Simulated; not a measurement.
The program is run on ZrN (Fm-3m, 2 atoms in the cell), and the run fails. The aim is a self-consistent single point with DFT, PBE, plane waves, PAW files.

Cell that was meant: a = 3.2777 Å, b = 3.2777 Å, c = 3.2777 Å, α = 60.00°, β = 60.00°, γ = 60.00°.

Part of the input:

Input:
```yaml
  pseudopotentials: { paw: { folder: ./paw }, kind: paw }
scf:
  occupations: { method: fermi_dirac, width: 0.05 }
  max_iter: 4
output:
  forces: true
  eigenvalues: true
```

Log, with long lists cut:

```
SCF iter   1: F=—  HF=-4571.399312 eV  |F-HF|=—  |Δ(HF+E_count)|=         —  Δρ=4.13e-2  dr2=5.29e-1  ethr=3.10e-3  ⟨swp⟩=5.2  Hψ=9459  notcnv=0
all-band conjugate gradients solve this SCF's bands
preconditioner: auto → none
SCF iter   2: F=—  HF=-4571.369420 eV  |F-HF|=—  |Δ(HF+E_count)|=   2.99e-2  Δρ=2.87e-2  dr2=2.70e-1  ethr=3.10e-3  ⟨swp⟩=3.3  Hψ=12525  notcnv=0
SCF iter   3: F=—  HF=-4571.324677 eV  |F-HF|=—  |Δ(HF+E_count)|=   4.47e-2  Δρ=1.71e-3  dr2=2.21e-4  ethr=1.59e-3  ⟨swp⟩=3.5  Hψ=12477  notcnv=0
SCF iter   4: F=—  HF=-4571.325131 eV  |F-HF|=—  |Δ(HF+E_count)|=   4.54e-4  Δρ=2.84e-4  dr2=1.87e-5  ethr=1.30e-6  ⟨swp⟩=2.3  Hψ=10927  notcnv=0
Error: did not converge after 4 iterations: dr2 = 1.87e-5 (threshold 1.00e-7), under the density mixer `msr1`, which `scf.mixing.algorithm: auto` chose by the deck's other keys (type `scf.mixing.algorithm: msr1` to keep it); raise `scf.max_iter`, which need not help a stalled SCF, or adjust the mixing (`scf.mixing`) or, under a smearing, its width (`scf.occupations.width`, in either direction: another width is another result); this SCF holds its density and magnetisation to the symmetry operations that it keeps, and cannot end on a state that breaks one of them: if the state sought breaks one, re-run with `crystal.symmetry.detect: false`, without `crystal.symmetry.time_reversal: [...]
```

**Question.** Diagnose the run.

**Answer.** The fault is an iteration limit that is too low. The loop is cut before its threshold is met, so whatever is printed at the end is not self-consistent. To fix it, raise the limit, or leave it to the default. The run ended unconverged after 4 iterations.

The sound input it was made from differs as follows (other fixes are possible):
```diff
-  max_iter: 4
```

With that input, the run converged in 6 iterations: free energy E − TS (on the zero of these files) -4571.3251 eV; Fermi level (on the code's own zero) 17.04 eV; pressure -6.14 GPa (DFT, PBE, plane waves, PAW files).

On the sound input: the starting cell comes from a database of computed structures (which also holds hypothetical and non-ambient phases and stackings), without a prior relaxation at this level. Its lattice was rescaled by a random factor within 2.5 % of one. With a pressure of about -6 GPa the cell is away from its equilibrium volume at this level. The program's pressure includes its estimate of the finite-basis (Pulay) stress.
